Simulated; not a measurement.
A computed series for Li2S: response to strain

Start from Li2S in the anti-fluorite structure (space group Fm-3m, No. 225; a = 5.706 Å). Axes: x, y, z lie along the cube axes.

Strains are applied to the cell and any free atomic positions relax; under biaxial strain the out-of-plane vector relaxes too.

Method: Kohn–Sham DFT with the PBE functional, run with PAW and 420 eV plane waves, scalar-relativistic without spin-orbit coupling.

```tsv
biaxial strain, plane normal [001], relaxed out of plane (%)	band gap (eV)
0	3.39
0.5	3.36
1	?
1.5	3.31
2	3.28
2.5	3.26
3	3.23
```

Problem. Fit E_g = E₀ + Dε (ε in %) to the rows shown and predict the withheld row.

Solution. Least squares on the printed values gives E₀ = 3.39 eV, D = -52.5 meV per % of strain (largest residual 0.00 eV); this predicts 3.34 eV, and the run gives 3.33 eV, in agreement.

Whether these cells are dynamically stable was not tested.
